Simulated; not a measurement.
# Fe: element substitutions

Take Fe in the hcp (Mg type) structure (space group P6_3/mmc, No. 194; non-magnetic; a cell from a computed database, its experimental status unchecked) as the base.

```cif
data_Fe2
_chemical_formula_sum 'Fe2'
_space_group_name_H-M_alt 'P 1'
_space_group_IT_number 1
_cell_length_a 2.42886
_cell_length_b 2.42886
_cell_length_c 3.84158
_cell_angle_alpha 90.000
_cell_angle_beta 90.000
_cell_angle_gamma 120.000
loop_
_space_group_symop_operation_xyz
  'x, y, z'
loop_
_atom_site_label
_atom_site_type_symbol
_atom_site_fract_x
_atom_site_fract_y
_atom_site_fract_z
_atom_site_occupancy
Fe1 Fe 0.33333 0.66667 0.25000 1
Fe2 Fe 0.66667 0.33333 0.75000 1
```

Each row replaces one element on all its sites; cell and atoms are relaxed.

Calculations: PBEsol/PAW, scalar-relativistic without spin-orbit coupling.

```csv
case,c/a ratio,density,shortest interatomic distance
base,1.582,9.45 g/cm³,2.378 Å
Fe → Al,1.668,2.75 g/cm³,2.827 Å
Fe → Rh,1.613,12.61 g/cm³,2.665 Å
Fe → Co,[?],[?],[?]
```

Problem. What belongs in the blanks?

Solution. 
- Fe → Co, c/a ratio: 1.615
- Fe → Co, density: 9.43 g/cm³
- Fe → Co, shortest interatomic distance: 2.439 Å

The magnetic state is the one reached from the starting moments; the real material's order can differ, and small cells can't hold many antiferromagnetic ones. Stability against distortions was not tested. For Al and Rh in this form, whether it has been made was not checked. Seeded moments were not kept for the base. Spin-polarised in the final run: Co; the other runs are not. Rh lies near a magnetic instability that expansion can trigger; it was not tested. Rh has a high density of states at the Fermi level and may be magnetic at this level. This is not the structure that Al has at room temperature and ambient pressure. This is not the structure that Fe has at room temperature and ambient pressure. This is not the structure that Rh has at room temperature and ambient pressure.
